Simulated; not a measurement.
Sn vacancy + S vacancy (V_Sn+V_S) in monolayer 1T SnS2 (start: the Sn site; S 2.60 Å away; 48-site cell, 3×3×1 Γ-centred sampling), charge 0. Calculation: PBE, PAW (plane waves to 420 eV).

- total energy of the defect cell: -118340.6758 eV
- total energy of the perfect cell: -125271.6476 eV
- μ(S) in S8 molecule in a box, atoms added −1: -902.0501 eV
- μ(Sn) in beta tin, atoms added −1: -6024.1704 eV
- Δμ(S), Sn-richest allowed: -0.241 eV
- Δμ(Sn), Sn-richest allowed: -0.725 eV

Work out the formation energy.

E_f = E(defect) − E(perfect) − Σ n μ = 6930.972 − (6927.186) = 3.79 eV.
